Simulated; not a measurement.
Consider TiO₂ in the anatase structure (space group I4_1/amd, No. 141; a = 3.770 Å, c = 9.552 Å).

All numbers come from PBEsol, spin-orbit coupling left out.

Before the change:

The shortest interatomic distance comes out as 1.928 Å.

The change: cell and atoms relaxed at a pressure of 30 GPa.

### Question
How does this affect the electron mass and shortest interatomic distance?

### Answer
The electron mass (at Γ) drops from 3.8 to 2.8 mₑ along c and from 0.39 to 0.31 mₑ across; the shortest interatomic distance drops by 0.057 Å (1.928 Å → 1.871 Å).

The levels and masses belong to the bands next to the band gap. Load acts through the strain it causes; cell and atoms are relaxed under it. Masses are band curvatures over ±0.01 Å⁻¹ around the edge. Whether these cells are dynamically stable was not tested. Competing high-pressure phases were not computed. All final runs are without spin polarisation.
